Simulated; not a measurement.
# Pressure series in CsSnI3

Start from CsSnI3 in the cubic perovskite structure (space group Pm-3m, No. 221; a = 6.1305 Å).

Cell and atoms are relaxed at each pressure.

Computed with PBEsol (PAW; 420 eV plane waves; scalar-relativistic without spin-orbit coupling).

Notes on the quantities. enthalpy: H = E + PV relative to the base's energy.

| change | lattice parameter a | band gap | enthalpy |
|---|---|---|---|
| base | 6.131 Å | 0.10 eV | – |
| pressure −2 GPa | 6.471 Å | 0.76 eV | -0.62 eV/atom |
| pressure −1 GPa | … | … | -0.30 eV/atom |
| pressure 0.3 GPa | 6.097 Å | zero | +0.09 eV/atom |
| pressure 0.7 GPa | 6.058 Å | zero | +0.20 eV/atom |
| pressure 1.5 GPa | 5.987 Å | zero | +0.42 eV/atom |
| pressure 3 GPa | 5.883 Å | zero | +0.81 eV/atom |
| pressure 5 GPa | 5.773 Å | zero | +1.30 eV/atom |
| pressure 7.5 GPa | 5.666 Å | zero | +1.88 eV/atom |
| pressure 10 GPa | 5.579 Å | zero | +2.44 eV/atom |

Fill in the withheld entries from the trend.


- pressure −1 GPa, lattice parameter a: 6.263 Å
- pressure −1 GPa, band gap: 0.39 eV

Spin-orbit coupling, missing from the scalar runs, can matter with I. Load acts through the strain it causes; cell and atoms are relaxed under it. Stability against distortions was not tested. No other phases were tried under pressure. All final runs are without spin polarisation. Many cubic perovskites are stable only at high temperature; tilts and polar distortions were not tested. Gaps under 0.05 eV, about the width of the smearing, are given as zero. A zero or small gap of CsSnI3 can be the functional's error rather than a property of the material.
